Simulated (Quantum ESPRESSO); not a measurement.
## Quantum ESPRESSO run on Li2Ga (Cmcm, 6 atoms in the cell): self-consistent single point

Level of theory: LDA (PW92), PseudoDojo standard norm-conserving (LDA) pseudopotentials (plane waves; Quantum ESPRESSO).

Input as run:

```fortran
&control
   calculation = 'scf',
   prefix = 'Li2Ga',
   outdir = './work',
   pseudo_dir = './',
   verbosity = 'high',
   tprnfor = .true.,
   tstress = .true.,
/
&system
   ibrav = 0,
   nat = 6,
   ntyp = 2,
   ecutwfc = 80,
   occupations = 'smearing',
   smearing = 'fd',
   degauss = 0.0073499,
/
&electrons
   conv_thr = 1.0e-11,
   mixing_beta = 0.7,
/
ATOMIC_SPECIES
Li     6.9400  Li.upf
Ga    69.7230  Ga.upf
ATOMIC_POSITIONS crystal
Li    0.41809000    0.58191000    0.25000000
Li    0.58191000    0.41809000    0.75000000
Li    0.24055000    0.75945000    0.75000000
Li    0.75945000    0.24055000    0.25000000
Ga    0.07743000    0.92257000    0.25000000
Ga    0.92257000    0.07743000    0.75000000
K_POINTS automatic
6 6 5  0 0 0
CELL_PARAMETERS angstrom
   2.21188900    -4.60411500     0.00000000
   2.21188900     4.60411500     0.00000000
   0.00000000     0.00000000     4.24881800
```

Output (repeated stretches shortened):

```
     Message from routine setup:
     using ibrav=0 with symmetry is DISCOURAGED, use correct ibrav instead
     G-vector sticks info
     --------------------
     sticks:   dense  smooth     PW     G-vecs:    dense   smooth      PW
     Sum        1855    1855    539                56455    56455    9135

     bravais-lattice index     =            0
     lattice parameter (alat)  =       9.6525  a.u.
     unit-cell volume          =     583.9884 (a.u.)^3
     number of atoms/cell      =            6
     number of atomic types    =            2
     number of electrons       =        38.00
     number of Kohn-Sham states=           23
     kinetic-energy cutoff     =      80.0000  Ry
     charge density cutoff     =     320.0000  Ry
     scf convergence threshold =      1.0E-11
     mixing beta               =       0.7000
     number of iterations used =            8  plain     mixing
     Exchange-correlation= SLA  PW   NOGX NOGC
                           (   1   4   0   0   0   0   0)

     crystal axes: (cart. coord. in units of alat)
               a(1) = (   0.433036  -0.901377   0.000000 )
               a(2) = (   0.433036   0.901377   0.000000 )
               a(3) = (   0.000000   0.000000   0.831818 )

     reciprocal axes: (cart. coord. in units 2 pi/alat)
               b(1) = (  1.154640 -0.554707  0.000000 )
               b(2) = (  1.154640  0.554707 -0.000000 )
               b(3) = ( -0.000000  0.000000  1.202186 )

     ./Li.upf
     Pseudo is Norm-conserving, Zval =  3.0
     Using radial grid of 1944 points,  4 beta functions with:

     ./Ga.upf
     Pseudo is Norm-conserving + core correction, Zval = 13.0
     Using radial grid of 1858 points,  6 beta functions with:

     atomic species   valence    mass     pseudopotential
     Li                3.00     6.94000     Li( 1.00)
     Ga               13.00    69.72300     Ga( 1.00)

   [... lines left out ...]
         5        Ga     tau(   5) = (   0.4330356   0.7617896   0.2079545  )
         6        Ga     tau(   6) = (   0.4330356  -0.7617896   0.6238636  )

   Crystallographic axes

     site n.     atom                  positions (cryst. coord.)
         1        Li     tau(   1) = (  0.4180900  0.5819100  0.2500000  )
         2        Li     tau(   2) = (  0.5819100  0.4180900  0.7500000  )
         3        Li     tau(   3) = (  0.2405500  0.7594500  0.7500000  )
         4        Li     tau(   4) = (  0.7594500  0.2405500  0.2500000  )
         5        Ga     tau(   5) = (  0.0774300  0.9225700  0.2500000  )
         6        Ga     tau(   6) = (  0.9225700  0.0774300  0.7500000  )

     number of k points=    39  Fermi-Dirac smearing, width (Ry)=  0.0073
                       cart. coord. in units 2pi/alat
        k(    1) = (   0.0000000   0.0000000   0.0000000), wk =   0.0111111
        k(    2) = (   0.0000000   0.0000000   0.2404372), wk =   0.0222222
        k(    3) = (   0.0000000   0.0000000   0.4808744), wk =   0.0222222
   [... 36 lines left out ...]

     Dense  grid:    56455 G-vectors     FFT dimensions: (  60,  60,  48)

     Initial potential from superposition of free atoms

     starting charge      37.9773, renormalised to      38.0000
     Self-consistent Calculation

     iteration #  1     ecut=    80.00 Ry     beta= 0.70
     Davidson diagonalization with overlap

---- Real-time Memory Report at c_bands before calling an iterative solver
           172 MiB given to the printing process from OS
           139 MiB allocation reported by mallinfo(arena+hblkhd)
------------------
     ethr =  1.00E-02,  avg # of iterations =  4.3

     Threshold (ethr) on eigenvalues was too large:
     Diagonalizing with lowered threshold

     Davidson diagonalization with overlap

---- Real-time Memory Report at c_bands before calling an iterative solver
           182 MiB given to the printing process from OS
           147 MiB allocation reported by mallinfo(arena+hblkhd)
------------------
     ethr =  1.11E-04,  avg # of iterations =  6.0

     total energy              =    -362.52248629 Ry
     estimated scf accuracy    <       0.04600632 Ry

     iteration #  2     ecut=    80.00 Ry     beta= 0.70
     Davidson diagonalization with overlap

   [... lines left out ...]
------------------
     ethr =  2.16E-05,  avg # of iterations =  2.2

     total energy              =    -362.53560501 Ry
     estimated scf accuracy    <       0.00060155 Ry

   [... 6 blocks of this kind left out ...]

     iteration # 10     ecut=    80.00 Ry     beta= 0.70
     Davidson diagonalization with overlap

---- Real-time Memory Report at c_bands before calling an iterative solver
           196 MiB given to the printing process from OS
           170 MiB allocation reported by mallinfo(arena+hblkhd)
------------------
     ethr =  8.96E-13,  avg # of iterations =  2.1

     total energy              =    -362.53578463 Ry
     estimated scf accuracy    <          3.0E-11 Ry

     iteration # 11     ecut=    80.00 Ry     beta= 0.70
     Davidson diagonalization with overlap

---- Real-time Memory Report at c_bands before calling an iterative solver
           196 MiB given to the printing process from OS
           170 MiB allocation reported by mallinfo(arena+hblkhd)
------------------
     ethr =  1.00E-13,  avg # of iterations =  2.1
     End of self-consistent calculation

          k = 0.0000 0.0000 0.0000 (  7061 PWs)   bands (ev):

   -39.2745 -39.2338 -38.9701 -38.9589  -8.7623  -8.6882  -8.6561  -8.6262
    -8.5724  -8.5164  -8.4618  -8.4364  -8.4349  -8.3795  -2.6161   2.9408
     4.4415   5.0235   5.4092   6.9493   7.8427   8.6857   9.0201

     occupation numbers
     1.0000   1.0000   1.0000   1.0000   1.0000   1.0000   1.0000   1.0000
     1.0000   1.0000   1.0000   1.0000   1.0000   1.0000   1.0000   1.0000
     1.0000   0.9998   0.9921   0.0000   0.0000   0.0000   0.0000

          k = 0.0000 0.0000 0.2404 (  7059 PWs)   bands (ev):

   -39.2704 -39.2374 -38.9692 -38.9602  -8.7791  -8.6959  -8.6322  -8.6046
    -8.5861  -8.4993  -8.4839  -8.4554  -8.4374  -8.3528  -2.3205   1.8077
     4.5900   5.1669   5.7531   7.2445   8.4377   8.4852   9.2408

     occupation numbers
     1.0000   1.0000   1.0000   1.0000   1.0000   1.0000   1.0000   1.0000
     1.0000   1.0000   1.0000   1.0000   1.0000   1.0000   1.0000   1.0000
     1.0000   0.9993   0.8019   0.0000   0.0000   0.0000   0.0000

   [... 37 blocks of this kind left out ...]

     the Fermi energy is     5.8928 ev

!    total energy              =    -362.53578463 Ry
     estimated scf accuracy    <          1.6E-12 Ry
     smearing contrib. (-TS)   =      -0.00372303 Ry
     internal energy E=F+TS    =    -362.53206160 Ry

     The total energy is F=E-TS. E is the sum of the following terms:
     one-electron contribution =    -196.86937722 Ry
     hartree contribution      =     116.84204070 Ry
     xc contribution           =     -95.12519893 Ry
     ewald contribution        =    -187.37952615 Ry

     convergence has been achieved in  11 iterations

     Forces acting on atoms (cartesian axes, Ry/au):

     atom    1 type  1   force =    -0.00000000    0.00579761    0.00000000
     atom    2 type  1   force =     0.00000000   -0.00579761    0.00000000
     atom    3 type  1   force =     0.00000000    0.00025401    0.00000000
     atom    4 type  1   force =     0.00000000   -0.00025401    0.00000000
     atom    5 type  2   force =     0.00000000   -0.00396903    0.00000000
     atom    6 type  2   force =     0.00000000    0.00396903    0.00000000

     Total force =     0.009943     Total SCF correction =     0.000001

          total   stress  (Ry/bohr**3)                   (kbar)     P=       -6.89
  -0.00007311   0.00000000   0.00000000          -10.75        0.00        0.00
  -0.00000000  -0.00000107   0.00000000           -0.00       -0.16        0.00
   0.00000000   0.00000000  -0.00006638            0.00        0.00       -9.77

   JOB DONE.
```

The run converged in 11 iterations.

The starting cell comes from a database of computed structures (which also holds hypothetical and non-ambient phases and stackings), without a prior relaxation at this level. Its lattice was rescaled by a random factor within 2.5 % of one.

Cost on one core of a shared machine: roughly 90 s.
